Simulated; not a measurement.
An input for (ZnS)6/(CdS)6 wurtzite (0001) superlattice on CdS -2.0% (ZnS held in this type, which need not be the stable form):

Input:
```yaml
crystal:
  lattice:
    - [4.112366211, 0.0, 0.0]
    - [-2.056183105, 3.561413609, 0.0]
    - [0.0, 0.0, 39.058417411]
  atoms:
    - { symbol: Zn, position: [0.333333333, 0.666666667, -0.002942785] }
    - { symbol: S, position: [0.333333333, 0.666666667, 0.057576201] }
    - { symbol: Zn, position: [0.666666667, 0.333333333, 0.074718686] }
    - { symbol: S, position: [0.666666667, 0.333333333, 0.135284213] }
    - { symbol: Zn, position: [0.333333333, 0.666666667, 0.152474657] }
    - { symbol: S, position: [0.333333333, 0.666666667, 0.213033804] }
    - { symbol: Zn, position: [0.666666667, 0.333333333, 0.230221489] }
    - { symbol: S, position: [0.666666667, 0.333333333, 0.290778614] }
    - { symbol: Zn, position: [0.333333333, 0.666666667, 0.307978157] }
    - { symbol: S, position: [0.333333333, 0.666666667, 0.368522967] }
    - { symbol: Zn, position: [0.666666667, 0.333333333, 0.385550252] }
    - { symbol: S, position: [0.666666667, 0.333333333, 0.445935822] }
    - { symbol: Cd, position: [0.333333333, 0.666666667, 0.469184406] }
    - { symbol: S, position: [0.333333333, 0.666666667, 0.534730772] }
    - { symbol: Cd, position: [0.666666667, 0.333333333, 0.558149632] }
    - { symbol: S, position: [0.666666667, 0.333333333, 0.62364615] }
    - { symbol: Cd, position: [0.333333333, 0.666666667, 0.647068999] }
    - { symbol: S, position: [0.333333333, 0.666666667, 0.712583738] }
    - { symbol: Cd, position: [0.666666667, 0.333333333, 0.736013825] }
    - { symbol: S, position: [0.666666667, 0.333333333, 0.801533463] }
    - { symbol: Cd, position: [0.333333333, 0.666666667, 0.824957088] }
    - { symbol: S, position: [0.333333333, 0.666666667, 0.890476795] }
    - { symbol: Cd, position: [0.666666667, 0.333333333, 0.914007199] }
    - { symbol: S, position: [0.666666667, 0.333333333, 0.979767754] }
basis:
  ecutwfc: 500
  ecutrho_ratio: 4
  xc_grid: 4
kpoints:
  mp_grid: { grid: [9, 9, 1] }
hamiltonian:
  xc: r2scan
  dispersion: none
  pseudopotentials: { kind: paw }
scf:
  n_extra_bands: 20
  occupations: { method: fermi_dirac, width: 0.01 }
  convergence: { dr2_threshold: 0.000000001 }
output:
  eigenstates:
    kpoints:
      - [0, 0, 0]
      - [0, 0, 0.5]
      - [0.333333333333, 0.333333333333, 0]
      - [0.5, 0, 0]
    e_range: [-4, 6]
    localisation: true
  eigenvalues: true
```

Calculation: r2SCAN (plane waves to 500 eV, PAW). No spin–orbit coupling. Its k-point mesh 9×9×1, Fermi–Dirac width 0.01 eV.

Problem. Write the closing report of this run, without the band table and long remarks, to eight decimals at most.

Solution. 
```
SCF converged after 12 iterations
Free energy (F): -80453.005603 eV
Harris-Foulkes:  -80453.005603 eV  (|F-HF|=8.73e-11)
Internal energy: -80453.005603 eV  (E = F + TS)
E sigma→0 (E₀):  -80453.005603 eV
Fermi energy:    6.213022 eV
--- Per-component energies (eV) ---
  E_band       = -3413.579880
  E_kinetic    = 5077.162305
  E_local      = -46723.457373  (includes V_loc(G=0)·N_el)
  E_nonlocal   = 4266.268897
  E_hartree    = 21310.507361
  E_xc         = -2842.394006
  E_vxc        = -2913.694355  (∫ρ·V_xc dr)
  E_paw        = -43065.065962  (= ΣΔE_a)
  E_vpaw       = -5914.514823  (= ΣTr[D̂ρ^β])
  E_aug_tail   = -0.000289  (compensation charges beyond the density's cutoff)
  E_vtau       = 173.641190  (kinetic-family band-sum trace: ∫τ·v_τ [+ j·A + Jᵃ·Aᵃ] dr)
  E_ewald      = -18470.224998
  E_core_change = -5.801538  (= ΣΔE_core)
  E_smearing   = 0.000000  (= −TS)
  E_closure    = 0.000000  (closes the sum)
  Σ components = -80453.005603   (vs F -80453.005603, Δ=0.00e0)
```

Cost: roughly 3 core-minutes.
